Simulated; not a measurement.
DFT, PBE, plane waves, the program's default PAW files: fcc Cu, atoms displaced, 4 atoms. Basis and mesh were picked for this test and aren't claimed converged.

```yaml
cell: 3.62, 3.62, 3.62 Å; 90, 90, 90°
distance_to_the_nearest_atom: 2.51 to 2.53 Å
task: single point
k mesh: 10×10×10
hamiltonian.xc: pbe
kind_of_files: paw
scf.occupations.method: fermi_dirac
scf.occupations.width: 0.1 eV
output.forces: true
memory maximum (--max-ram): 200GiB
k-point pools (--kpoint-pools): 1
eigensolver slots (--slots): 1
accuracy: medium (default)
basis.precision: auto (default)
basis.xc_grid: 2 (default)
scf.eigensolver.kind: auto (default)
scf.mixing.algorithm: auto (default)
scf.mixing.preconditioner: auto (default)
scf.convergence.dr2_threshold: 1e-07 (default)
scf.lower_state_search: light (default)
k-points after symmetry: 504
bands_at_the_start: 43
electrons: 76
plane waves at Γ: 925
cutoff (eV): 420
FFT grid: 25×25×25
symmetry_operations: 1
```

It runs on a single node (AMD EPYC (Zen 5), 96 cores on 1 socket, no SMT, 12 L3 cache groups).

Run on 96 threads, it takes 21 s from launch to exit:

```bash
OMP_NUM_THREADS=96 DFT_TIMINGS=1 dft run --backend cpu --threads 96 --kpoint-pools 1 --slots 1 --max-ram 200GiB --events-out run.ndjson --runs-dir run.runs --progress --plain run.yaml
```

From its output:

```
precision: basis.precision auto
Crystal: 4 atoms, lattice volume = 47.242 Å³
Basis set: ecut = 420 eV, 925 PW (Γ), exchange–correlation on 50×50×50 points (8 copies of the dense FFT grid, shifted against one another)
Bands: 43, of which v1, the nominal top of the filled ones, is band 38 counted from 1 (37 counted from 0)
Symmetry: 1 space group operations
k-points: 504 of 1000 (time reversal used)
Initial density: superposition of atomic densities (neutral atoms: chi_scale 0, normalization atom), corrected by the library's trained network
Initial wavefunctions: pseudopotential atomic-orbital guess
Eigensolver: davidson (1 slots)
Real-arithmetic eigensolve: used at k-points that are their own negatives
Memory: 3.66 GiB modelled of 181.82 GiB budget (scf loop, 2 %)
Memory: 3.22 GiB modelled of 181.82 GiB budget (cold-start seed, 2 %)
Memory: 3.42 GiB modelled of 181.82 GiB budget (energy derivatives, 2 %)
all-band conjugate gradients solve this SCF's bands
preconditioner: auto → Kerker
...
── phase timings ───────────────────────
phase                  total
diag                 17.507s
complement_search     1.833s
forces                0.347s
density               0.099s
potential             0.017s
mixing                0.013s
fermi                 0.009s
energy                0.003s
xc_out                0.002s
energy_assemble       0.002s
paw_out               0.001s
hubbard               0.000s
work_function         0.000s
charged_cell          0.000s
efg                   0.000s
Σ                    19.831s
```

Wall times, medians of two to five repeats, each run alone on the node (launch to exit). Processes are pinned to neighbouring cores unless said otherwise. The build: release build for x86-64 with AVX-512, one process with threads; another build can shift the numbers. Scratch files lie in a memory file system.

### Question
Read the timing block: which change would cut the largest part, on the same cores and with the result kept within 1.0 meV/atom in energy, 10 meV/Å in forces (largest component)?

### Answer
The largest part is band solves (diag), 85 % of the time from launch to exit. The iterations made 284821 applications of H to a band, on 504 k-points in 1 slot. One change that relieves it (others may too): going from --kpoint-pools 1, --slots 1 to --kpoint-pools auto (default), --slots auto (default), the fastest among the values tried that keep the result: 21 s to 0.94 s (22× as fast). The largest move is in band solves (diag): 18 s to 0.44 s. The band solves carry the change: the iterations make 284821 against 284821 applications of H to a band, at 0.061 against 0.0015 ms of diag time each. What the program resolved moves too: eigensolver slots from 1 to 96. These two results differ by: energy equal as printed, forces (largest component) equal as printed. Others tried: --kpoint-pools 1, --slots 48 (1.4 s); --kpoint-pools 1, --slots 24 (1.7 s); --kpoint-pools 1, --slots 12 (2.3 s); --kpoint-pools 1, --slots 4 (4.9 s).

Keys are those of the program.
